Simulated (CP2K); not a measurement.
CP2K run on Hf₂Al₃Au (P1, 6 atoms in the cell): self-consistent single point.

Method: PBEsol, GPW, DZVP-MOLOPT-SR-GTH basis, GTH-PBE potentials (GTH_POTENTIALS) run with CP2K.

The change in words: lattice scaled by 0.98. Reference geometry:
```yaml
crystal:
  lattice:
    - [5.23007, 0.00000, 0.00000]
    - [2.55048, 4.56604, 0.00000]
    - [2.55048, 1.49676, 4.31375]
  atoms:
    - { symbol: Hf, position: [0.36873, 0.38882, 0.36780] }
    - { symbol: Hf, position: [0.61972, 0.61777, 0.63432] }
    - { symbol: Al, position: [0.46640, 0.01534, 0.00743] }
    - { symbol: Al, position: [0.01212, 0.49087, 0.00192] }
    - { symbol: Al, position: [0.02044, 0.97366, 0.51796] }
    - { symbol: Au, position: [0.01258, 0.01354, 0.97057] }
```

Reference input (self-consistent single point, DFT PBEsol, GPW, DZVP-MOLOPT-SR-GTH basis, GTH-PBE potentials (GTH_POTENTIALS)): CUTOFF = 500 Ry; REL_CUTOFF = 40 Ry; SMEAR/METHOD = GAUSSIAN; SIGMA = 0.2 eV; KPOINTS/SCHEME = MONKHORST-PACK 4 4 4; GAMMA_CENTERED = T; XC_FUNCTIONAL = PBE:PBESOL; Hf/BASIS_SET = DZVP-MOLOPT-SR-GTH-q12; Hf/POTENTIAL = GTH-PBE-q12; Al/BASIS_SET = DZVP-MOLOPT-SR-GTH-q3; Al/POTENTIAL = GTH-PBE-q3; Au/BASIS_SET = DZVP-MOLOPT-SR-GTH-q11. This run's input differs from it in these lines:

```diff
@@ -67,4 +67,4 @@
     &CELL
-      ABC 5.23007400 5.23007434 5.23007389
-      ALPHA_BETA_GAMMA 60.81335479 60.81335300 60.81335575
+      ABC 5.12547300 5.12547337 5.12547275
+      ALPHA_BETA_GAMMA 60.81335499 60.81334795 60.81336462
       PERIODIC XYZ
@@ -72,8 +72,8 @@
     &COORD
-      Hf       3.85827185     2.32589192     1.58661955
-      Hf       6.43460997     3.77016178     2.73628191
-      Al       2.49739149     0.08115792     0.03204686
-      Al       1.32021253     2.24419461     0.00828672
-      Al       1.36078427     0.65499932     2.23435099
-      Au       0.02527489     0.01779145    -0.12695804
+      Hf       3.78110663     2.27937446     1.55488718
+      Hf       6.30591816     3.69475914     2.68155630
+      Al       2.44744388     0.07953477     0.03140593
+      Al       1.29380807     2.19931113     0.00812098
+      Al       1.33356889     0.64189938     2.18966399
+      Au       0.02476937     0.01743563    -0.12441888
     &END COORD
```

Log, with long lists cut:

```
 SCF WAVEFUNCTION OPTIMIZATION

  Step     Update method      Time    Convergence         Total energy    Change
     1 NoMix/Diag. 0.20E+00      -     1.62309367      -138.8916738129 -1.39E+02
     2 Broy./Diag. 0.20E+00      -     0.13196561      -141.9733866371 -3.08E+00
     3 Broy./Diag. 0.20E+00      -     0.19386977      -140.0556174924  1.92E+00
     4 Broy./Diag. 0.20E+00      -     0.06965826      -138.2995537867  1.76E+00
     5 Broy./Diag. 0.20E+00      -     0.03122715      -137.8355141275  4.64E-01
     6 Broy./Diag. 0.20E+00      -     0.01264614      -137.9294191538 -9.39E-02
   [... 5 lines left out ...]
    12 Broy./Diag. 0.20E+00      -     0.00000824      -137.8479171919  3.02E-06
    13 Broy./Diag. 0.20E+00      -     0.00000653      -137.8478482951  6.89E-05
    14 Broy./Diag. 0.20E+00      -     0.00000150      -137.8478215543  2.67E-05
    15 Broy./Diag. 0.20E+00      -     0.00000061      -137.8478182659  3.29E-06
  *** SCF run converged in    15 steps ***

  Overlap energy of the core charge distribution:               0.00000001260699
  Self energy of the core charge distribution:               -219.85634764207239
  Core Hamiltonian energy:                                     53.03335338911943
  Hartree energy:                                              48.85091295083672
  Exchange-correlation energy:                                -19.87342460815232
  Smearing free energy correction:                             -0.00231236672599
  Fermi energy:                                                 0.38236823973444

  Total energy:                                              -137.84781826586376
  Total energy (extrapolated to sigma->0):                   -137.84666208250076

                     Mulliken Population Analysis

   [... lines left out ...]

 STRESS| Analytical stress tensor [bar]
 STRESS|                        x                   y                   z
 STRESS|      x        1.35315642966E+05   9.54516683997E+02   1.34810527851E+04
 STRESS|      y        9.54516683997E+02   1.32884679175E+05   3.27069828072E+03
 STRESS|      z        1.34810527851E+04   3.27069828072E+03   1.22868108129E+05
 STRESS| 1/3 Trace                                             1.30356143424E+05
```

The run converged in 15 iterations. Against the reference run the free energy goes up by 49.1 meV/atom, the pressure goes from 3.06 to 13.04 GPa and the largest force goes from 2.447 to 2.891 eV/Å.

The starting cell comes from a database of computed structures (which also holds hypothetical and non-ambient phases and stackings), without a prior relaxation at this level. Its atoms were displaced at random from the sites of space group no. 166. For this run, on top of that: lattice scaled by 0.98. Values carry the incompleteness of an atom-centred basis. The potentials were made for another functional than the one used. With a pressure of about 13 GPa the cell is away from its equilibrium volume at this level. Forces in this geometry exceed 1 eV/Å.

Cost on one core of a shared machine: roughly 60 s.
